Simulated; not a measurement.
## Point defect Ga_Ta in epsilon TaN

Calculation: PBE, PAW (plane waves to 420 eV). Set-up: 72-site cell; 4×4×4 Γ-centred k-points; start: the Ta(1,3-fold) site; no spin–orbit coupling; energies good to tenths of an eV; the relaxation kept the symmetry of the starting site; flagged in the runs: a host that isn't quite at rest in this cell.

Neighbours after relaxation, in Å: of the Ga atom: N 2.01, N 2.01, N 2.01, Ta 2.98, Ta 2.98.

Formation energies E_f are those of the neutral cell. Chemical conditions: N-rich (Δμ(Ta) = -1.66 eV, Δμ(Ga) = -0.22 eV, bounded by Ta3N5 (Cmcm), wurtzite GaN; only phases computed here count, gases as isolated molecules at 0 K); Ta-rich (Δμ(Ta) = -0.41 eV, Δμ(Ga) = -0.084 eV, bounded by Ta2N (P-31m), Ta3Ga2 (P4/mbm); only phases computed here count, gases as isolated molecules at 0 K). Reference phases: Ga: alpha gallium, Ta: bcc Ta.

```tsv
charge	moment (μB)	point group	largest move off a lattice site (Å)	E_f, N-rich (eV)	E_f, Ta-rich (eV)
0	not spin-polarised	D3h	0.05	1.73	2.85
```

Point groups are those of the whole cell at tolerances of 0.03 and 0.1 Å ("near" where only the looser one holds); none is given for unsettled states.

Flagged in the runs: a host that isn't quite at rest in this cell.

All states together cost about 40 core-minutes (a rough figure).
